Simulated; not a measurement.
# Unnamed-code run on ZrO2 (I4mm, 3 atoms in the cell): self-consistent single point

Method: PBE (plane waves, PAW; the unnamed code).

Input as run:

Unnamed-code input:
```yaml
# ZrO2
crystal:
  lattice:
    - [0.000000, 2.557725, 2.557725]
    - [2.557725, 0.000000, 2.557725]
    - [2.557725, 2.557725, 0.000000]
  atoms:
    - { symbol: Zr, position: [0.009774, 0.009774, -0.009774] }
    - { symbol: O, position: [0.250000, 0.250000, 0.250000] }
    - { symbol: O, position: [0.750000, 0.750000, 0.750000] }
basis:
  ecutwfc: 420.0
kpoints:
  mp_grid: { grid: [8, 8, 8] }
hamiltonian:
  xc: pbe
  pseudopotentials: { kind: paw }
scf:
  occupations: { method: fermi_dirac, width: 0.01 }
output:
  forces: true
  eigenvalues: true
  stress: true
```

Output (repeated stretches shortened):

```
WARN dft: RAYON_NUM_THREADS=1 ignored (pool sized by the plan → 1); use --threads N
Pseudopotentials: kind: paw
Pseudopotential: Zr, paw, valence charge 12
Pseudopotential: O, paw, valence charge 6
Crystal: 3 atoms, lattice volume = 33.465 Å³
Basis set: ecut = 420 eV, 645 PW (Γ), exchange–correlation on 50×50×50 points (8 copies of the dense FFT grid, shifted against one another)
Bands: 16, of which v1, the nominal top of the filled ones, is band 12 counted from 1 (11 counted from 0)
Symmetry: 8 space group operations
Space group: I4mm (ITA 107), of the structure as read, at distance tolerance 3.2e-5 Å
k-points: 59 of 512 (time reversal used)
Initial density: superposition of atomic densities (neutral atoms: chi_scale 0, normalization atom), corrected by the library's trained network
Initial wavefunctions: pseudopotential atomic-orbital guess
Eigensolver: davidson
Functional: x = pbe(κ = 0.804, μ = 0.2195149727645171), c = pbe(β = 0.06672455060314922)
SCF iter   1: F=—  HF=-5323.815221 eV  |F-HF|=—  |Δ(HF+E_count)|=         —  Δρ=2.21e-3  dr2=1.09e-3  ethr=1.77e-3  ⟨swp⟩=6.1  Hψ=4489  notcnv=0
all-band conjugate gradients solve this SCF's bands
preconditioner: auto → none
SCF iter   2: F=—  HF=-5323.815059 eV  |F-HF|=—  |Δ(HF+E_count)|=   1.62e-4  Δρ=1.52e-3  dr2=6.14e-4  ethr=4.55e-6  ⟨swp⟩=2.1  Hψ=2352  notcnv=0
SCF iter   3: F=—  HF=-5323.814938 eV  |F-HF|=—  |Δ(HF+E_count)|=   1.21e-4  Δρ=5.94e-4  dr2=2.11e-5  ethr=2.56e-6  ⟨swp⟩=2.0  Hψ=1541  notcnv=0
SCF iter   4: F=—  HF=-5323.815055 eV  |F-HF|=—  |Δ(HF+E_count)|=   1.18e-4  Δρ=1.66e-4  dr2=1.74e-6  ethr=8.80e-8  ⟨swp⟩=2.0  Hψ=1612  notcnv=0
iter 5 did not close the SCF: its close was put off for the readings that it lacked (scf_convergence_deferred on its scf_iter line)
SCF iter   5: F=-5323.815063 eV  HF=-5323.815063 eV  |F-HF|=7.86e-8  |Δ(HF+E_count)|=   7.23e-6  Δρ=1.56e-5  dr2=2.34e-8  ethr=7.25e-9  ⟨swp⟩=2.0  Hψ=1669  notcnv=0
SCF iter   6: F=-5323.815063 eV  HF=-5323.815063 eV  |F-HF|=3.62e-9  |Δ(HF+E_count)|=   8.59e-8  Δρ=4.69e-6  dr2=1.58e-9  ethr=9.73e-11  ⟨swp⟩=2.0  Hψ=3203  notcnv=0
SCF 1 converged in 6 iterations: F = -5323.815063 eV  dr2 = 1.58e-9
SCF converged after 6 iterations
Free energy (F): -5323.815063 eV
Harris-Foulkes:  -5323.815063 eV  (|F-HF|=3.62e-9)
Internal energy: -5323.815063 eV  (E = F + TS)
E sigma→0 (E₀):  -5323.815063 eV
Fermi energy:    13.578302 eV
--- Per-component energies (eV) ---
  E_band       = -66.588150
  E_kinetic    = 686.692902
  E_local      = -1152.200464  (includes V_loc(G=0)·N_el)
  E_nonlocal   = 171.124336
  E_hartree    = 380.108071
  E_xc         = -311.788982
  E_vxc        = -382.606479  (∫ρ·V_xc dr)
  E_paw        = -3268.727881  (= ΣΔE_a)
  E_vpaw       = -149.820016  (= ΣTr[D̂ρ^β])
  E_aug_tail   = 0.004985  (compensation charges beyond the density's cutoff)
  E_ewald      = -1829.028030
  E_smearing   = -0.000000  (= −TS)
  E_closure    = -0.000000  (closes the sum)
  Σ components = -5323.815063   (vs F -5323.815063, Δ=0.00e0)
--- Forces (eV/Å), atoms counted from 1 ---
  atom   1  Zr     0.00000000     0.00000000    -0.21602341
  atom   2  O     -0.00000000    -0.00000000     0.10801486
  atom   3  O     -0.00000000     0.00000000     0.10801486
  max |Σ_I F_I| component: 6.31e-6 eV/Å
--- Stress (GPa, compression-positive) ---
        0.310067       0.000000       0.000000
        0.000000       0.310067      -0.000000
        0.000000       0.000000       0.301498
  P = ⅓ Tr σ = 0.3072 GPa (3.072 kbar)
  The stress holds the Pulay correction. Without it, at fixed plane waves, as pw.x and ABINIT print it: P = -0.3700 GPa
--- Band table (eV; the first three rows and the last of 59) ---
  k-point 0: bands = ["-36.2363", "-14.0565", "-14.0554", "-14.0554", "-6.2155", "-3.7209", "6.7674", "6.7674", "6.7709", "11.3440", "11.3770", "11.3770", "15.2294", "15.2844", "18.3723", "21.0826"]
  k-point 1: bands = ["-36.2300", "-14.1599", "-14.0657", "-14.0652", "-6.0076", "-3.8698", "6.8970", "6.9145", "7.1936", "10.9768", "11.1042", "11.1159", "15.5064", "15.5478", "18.8416", "20.5673"]
  k-point 2: bands = ["-36.2147", "-14.3947", "-14.0894", "-14.0885", "-5.5557", "-4.1413", "7.2619", "7.2764", "8.1508", "10.2693", "10.6217", "10.6255", "15.9072", "15.9259", "18.6170", "20.4601"]
  k-point 58: bands = ["-36.1787", "-14.7454", "-14.2190", "-14.2190", "-4.8932", "-4.1835", "6.0755", "8.7842", "8.7842", "10.4228", "10.4228", "11.8985", "15.6672", "16.5658", "17.6400", "19.0670"]
```

The run converged in 6 iterations.

The starting cell has typed, rounded lattice constants, without a prior relaxation at this level. Its lattice was rescaled by up to half a per cent. One atom was moved a little off its site on purpose. The unnamed code's pressure includes its estimate of the finite-basis (Pulay) stress. Without the estimate this run gives -0.37 GPa.
